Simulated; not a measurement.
## PBE against r2SCAN: Ge2Sb2Te5, pressure 22.5 GPa

Start from Ge₂Sb₂Te₅ (Kooi stacking, Te-Ge-Te-Sb-Te-Te-Sb-Te-Ge; space group P-3m1, No. 164; a = 4.2933 Å, c = 17.6342 Å).

(Cell as relaxed with PBE.)

Levels (PAW): PBE (420 eV, no spin-orbit coupling); r2SCAN (500 eV, no SOC).

Each level relaxes its own structure.

```csv
base,PBE,r2SCAN
volume per atom,31.28 Å³,30.86 Å³
lattice parameter a,4.293 Å,4.266 Å
band gap,0.53 eV,0.52 eV
```

Modification: cell and atoms relaxed at a pressure of 22.5 GPa.

```csv
quantity,PBE,r2SCAN
band gap,zero,zero
c/a ratio,4.476,4.172
lattice parameter a,3.744 Å,3.845 Å
```

PBE's c/a ratio lies 0.304 above r2SCAN's; PBE's lattice parameter a lies 0.101 Å below r2SCAN's (2.6 %); the two agree on the band gap. The two levels end in clearly different cell shapes. Each was relaxed along its own path, so they may sit in different local minima, and the differences needn't come from the functional alone. Neither level is exact; r2SCAN is the comparison here, not a measurement.

A case with no gap was solved on a k-mesh chosen for an insulator, which is coarse for it. With Sb and Te present, leaving out spin-orbit coupling can change the band edges. Load acts through the strain it causes; cell and atoms are relaxed under it. No phonon test of stability was made. No other phases were tried under pressure. All final runs are without spin polarisation.
